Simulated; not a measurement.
Start from PbTe in the rock salt structure (space group Fm-3m, No. 225; a = 6.4429 Å). Axes: x, y, z lie along the cube axes.

The values are results of plane-wave PAW DFT at the PBEsol level (unnamed code 420 eV), no spin-orbit coupling, not measurements.

For the base:

```
Quantity    Value
--------  -------
Band gap  0.65 eV
```

One thing is altered: a free-standing slab of 7 layers (14 atoms, 2 a layer) is cut normal to the z axis, with 15 Å of vacuum and the in-plane cell held at bulk.

**Question.** What happens to the change of the spacing d23 from its bulk value of 3.221 Å, band gap and change of the spacing d12 from its bulk value of 3.221 Å?

**Answer.** The change of the spacing d23 from its bulk value of 3.221 Å is +2.4 %; the band gap rises by 0.09 eV, from 0.65 eV to 0.74 eV; the change of the spacing d12 from its bulk value of 3.221 Å amounts to -4.6 %.

With Pb and Te present, leaving out spin-orbit coupling can change the band edges. No phonon test of stability was made.
